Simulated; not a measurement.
The reference is BN in the zinc blende structure (space group F-43m, No. 216).

Space group F-43m (No. 216); a = b = c = 3.6247 Å, α = β = γ = 90.00°

```csv
atom,site,symmetry,x,y,z
N,4c,-43m,0.2500,0.2500,0.2500
B,4a,-43m,0.0000,0.0000,0.0000
```
(The calculation used a cell of 2 atoms; values per cell refer to that cell.)

Level of theory: plane-wave PAW DFT at the PBE level (unnamed code 420 eV), spin-orbit coupling left out.

One change was made to it. Results:

| quantity | base | after |
|---|---|---|
| smallest direct gap | 8.79 eV | 8.89 eV |
| lattice parameter a | 6.850 bohr | 6.805 bohr |

Question: What was done to the base?
A) pressure 1.5 GPa
B) pressure 7.5 GPa
C) pressure 0.3 GPa
D) pressure −1 GPa
E) pressure 0.7 GPa

Answer: B, pressure 7.5 GPa. For comparison, the smallest direct gap in the other runs: pressure 0.3 GPa gives 8.80 eV; pressure 0.7 GPa gives 8.80 eV; pressure −1 GPa gives 8.78 eV; pressure 1.5 GPa gives 8.81 eV.

Load acts through the strain it causes; cell and atoms are relaxed under it. No phonon test of stability was made. No other phases were tried under pressure.
